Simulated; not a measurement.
Consider a (111) superlattice of 2 double layers of ZnSe and 7 of ZnTe (both in the zinc blende type), in-plane lattice that of ZnTe; the cell holds Zn9Se2Te7.

The numbers are results of PBE (plane waves to 420 eV, PAW), not measurements. Scalar-relativistic, without spin–orbit coupling; with elements this heavy it can move edges by tenths of an eV. Its k-point mesh 6×6×1, Fermi–Dirac width 0.01 eV.

Task: Predict its period and gap.

Result: 
```
Quantity                                                                                Result
-----------------------------------------------------------------------  ---------------------
period                                                                                 31.30 Å
in-plane lattice vector                                                                4.370 Å
strain of bulk ZnSe held on this lattice, in plane and along the normal  +7.80 %, then -4.10 %
PBE gap of the superlattice over the mesh and listed points off it                     0.60 eV
```
